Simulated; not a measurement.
A 33-atom cell of B interstitial in fcc Pt, charge 0, off equilibrium (a step of a relaxation). Level of theory: PBE, PAW (plane waves to 420 eV). 6×6×6 shifted k-points, no spin polarisation. The relaxation began from host sites. No random moves were made, so the site's symmetry is held. Other starts of this defect can end lower.

```
33
Lattice="7.940 0.000 0.000 0.000 7.940 0.000 0.000 0.000 7.940" Properties=species:S:1:pos:R:3 pbc="T T T"
Pt     0.000     0.000     0.000
Pt     0.000     1.985     1.985
Pt     1.985     0.000     1.985
Pt     1.985     1.985     0.000
Pt     0.000     0.000     3.970
Pt     0.000     1.985     5.955
Pt     1.985     0.000     5.955
Pt     1.985     1.985     3.970
Pt     0.000     3.970     0.000
Pt     0.000     5.955     1.985
Pt     1.985     3.970     1.985
Pt     1.985     5.955     0.000
Pt     0.000     3.970     3.970
Pt     0.000     5.955     5.955
Pt     1.985     3.970     5.955
Pt     1.985     5.955     3.970
Pt     3.970     0.000     0.000
Pt     3.970     1.985     1.985
Pt     5.955     0.000     1.985
Pt     5.955     1.985     0.000
Pt     3.970     0.000     3.970
Pt     3.970     1.985     5.955
Pt     5.955     0.000     5.955
Pt     5.955     1.985     3.970
Pt     3.970     3.970     0.000
Pt     3.970     5.955     1.985
Pt     5.955     3.970     1.985
Pt     5.955     5.955     0.000
Pt     3.970     3.970     3.970
Pt     3.970     5.955     5.955
Pt     5.955     3.970     5.955
Pt     5.955     5.955     3.970
B      0.993     0.993     2.978
```

Q: Which atoms (counted from 1) feel the largest forces, and how much energy is released by the end of this relaxation?

A: 
| atom | Fx | Fy | Fz | size (eV/Å) |
|---|---|---|---|---|
| Pt2 | -5.59 | 5.59 | -5.59 | 9.69 |
| Pt3 | 5.59 | -5.59 | -5.59 | 9.69 |
| Pt8 | 5.59 | 5.59 | 5.59 | 9.69 |
| Pt5 | -5.59 | -5.59 | 5.59 | 9.69 |
Relaxation lowers the energy by 3.93 eV.
